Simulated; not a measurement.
System: Cl vacancy in RbCl (Fm-3m) (charge state +1). The step: a nearby Cl atom hops onto the vacant site; the atom moves 4.53 Å along (0.00, 0.48, 0.48) of the unit cell; the moving atom starts with neighbours 2 Rb at 3.30, 2 Rb at 3.37, 2 Rb at 3.41 Å and ends with 2 Rb at 3.29, Rb at 3.36, Rb at 3.37, 2 Rb at 3.42 Å. DFT values are from the program (plane-wave PAW, 420 eV unless said) in a cell of 64 host sites, spin-restricted, static, with no finite-size correction. The charge state is imposed; whether it is stable for some Fermi level was not computed. Forms of the defect that were not tried may lie lower. For the PBE band: the program found a first-order saddle point.

| Level | Forward barrier (eV) | Cost of the band or of the saddle's single point |
|---|---|---|
| CHGNet universal potential (has no charge state), its own band | 0.65 | - |
| PBE, the Γ point alone, band relaxed | 0.58 | very roughly 60 core-minutes |
| PBE, a 2×2×2 k-point mesh shifted by half a step, same geometries | 0.60 | roughly 6 core-minutes |
| r2SCAN at 500 eV, the Γ point alone, same geometries | 0.60 | very roughly 2.0 core-minutes |

The program is an electronic-structure code.
